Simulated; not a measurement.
Consider a 24-atom cell of (Ti,Hf)O2 started in the anatase structure, site fractions Ti 0.125, Hf 0.875, short-range order -0.14 in the first shell of the mixed sites (0 is random, a negative value favours unlike neighbours), space group C2 at the end. Its start:

```yaml
crystal:
  lattice:
    - [1.99602, -1.99602, -5.23295]
    - [-7.97977, 0.00041, 0.00154]
    - [-0.00041, 7.97977, 0.00154]
  atoms:
    - { symbol: Ti, position: [0.00000, 0.49808, 0.00192] }
    - { symbol: Hf, position: [0.99458, 0.99982, 0.99987] }
    - { symbol: Hf, position: [0.00542, 0.50013, 0.50018] }
    - { symbol: Hf, position: [0.00000, 0.00129, 0.49871] }
    - { symbol: Hf, position: [0.50000, 0.37681, 0.12319] }
    - { symbol: Hf, position: [0.48773, 0.87016, 0.12196] }
    - { symbol: Hf, position: [0.51227, 0.37804, 0.62984] }
    - { symbol: Hf, position: [0.50000, 0.87524, 0.62476] }
    - { symbol: O, position: [0.08523, 0.27793, 0.02145] }
    - { symbol: O, position: [0.08188, 0.76440, 0.02110] }
    - { symbol: O, position: [0.09862, 0.27462, 0.52478] }
    - { symbol: O, position: [0.09428, 0.77365, 0.52271] }
    - { symbol: O, position: [0.60865, 0.40111, 0.90339] }
    - { symbol: O, position: [0.58704, 0.89728, 0.89786] }
    - { symbol: O, position: [0.60273, 0.40022, 0.39935] }
    - { symbol: O, position: [0.59066, 0.89837, 0.39649] }
    - { symbol: O, position: [0.40934, 0.10351, 0.60164] }
    - { symbol: O, position: [0.41296, 0.60214, 0.60272] }
    - { symbol: O, position: [0.39727, 0.10065, 0.09978] }
    - { symbol: O, position: [0.39135, 0.59661, 0.09889] }
    - { symbol: O, position: [0.91477, 0.47855, 0.22207] }
    - { symbol: O, position: [0.90138, 0.97522, 0.22538] }
    - { symbol: O, position: [0.91812, 0.47890, 0.73560] }
    - { symbol: O, position: [0.90572, 0.97728, 0.72635] }
```

Levels used, each named beside its values: PBE (plane waves to 420 eV, PAW); PBE with spin-orbit coupling (plane waves to 420 eV, PAW). Geometries and values that name no level are of the first. Values not marked SOC have no spin–orbit coupling; the runs are not spin-polarised; PBE gaps are too small against experiment. Its k-point mesh 5×3×3, Fermi–Dirac width 0.01 eV.

Problem. Predict the alloy's volume, bond lengths and gap.

Solution. 
```
Property                                                                                   Value
--------------------------------------------------  --------------------------------------------
volume per atom                                                                         14.00 Å³
Hf–O bonds                                          2.094 Å on average, from 2.051 to 2.180 (42)
O–Ti bonds                                           2.007 Å on average, from 1.973 to 2.047 (6)
PBE gap over the mesh and listed points off it                                           3.35 eV
PBE+SOC gap over the mesh and listed points off it                                       3.35 eV
```
